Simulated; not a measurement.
# PBE against PBEsol: WC, strain tensor (xx, yy, zz, yz, xz, xy) = (+0.69, −2.35, +0.16, +1.67, −0.36, −0.35) %

Consider WC (space group P-6m2, No. 187; a = 2.922 Å, c = 2.846 Å; relaxed with 0.1 eV smearing). Axes: x lies along a and z along c of the hexagonal cell.

(Cell as relaxed with PBE.)

Levels (PAW): PBE (420 eV, no spin-orbit coupling); PBEsol (420 eV, spin-orbit coupling left out).

Each level relaxes its own structure.

```tsv
base	PBE	PBEsol
volume per atom	10.53 Å³	10.29 Å³
lattice parameter a	5.523 bohr	5.479 bohr
band gap	zero	zero
```

Modification: the symmetric strain tensor [0.0069 -0.0034 -0.0036; -0.0034 -0.0235 0.0167; -0.0036 0.0167 0.0016], atoms relaxed at fixed cell.

| quantity | PBE | PBEsol |
|---|---|---|
| stress (xx, yy, zz, yz, xz, xy; compression positive) | (1.1, 15.9, 1.9, -10.6, 2.1, 1.8) GPa | … |
| energy relative to the base (free energy F) | +24 meV/atom | … |

### Question
What does PBEsol give?

### Answer

- stress (xx, yy, zz, yz, xz, xy; compression positive), PBEsol: (1.3, 16.6, 2.2, -11.3, 2.3, 1.9) GPa
- energy relative to the base (free energy F), PBEsol: +25 meV/atom

PBE's energy relative to the base lies 0.8 meV/atom below PBEsol's. Neither level is exact; PBEsol is the comparison here, not a measurement.

Stability against distortions was not tested. The final runs are not spin-polarised.
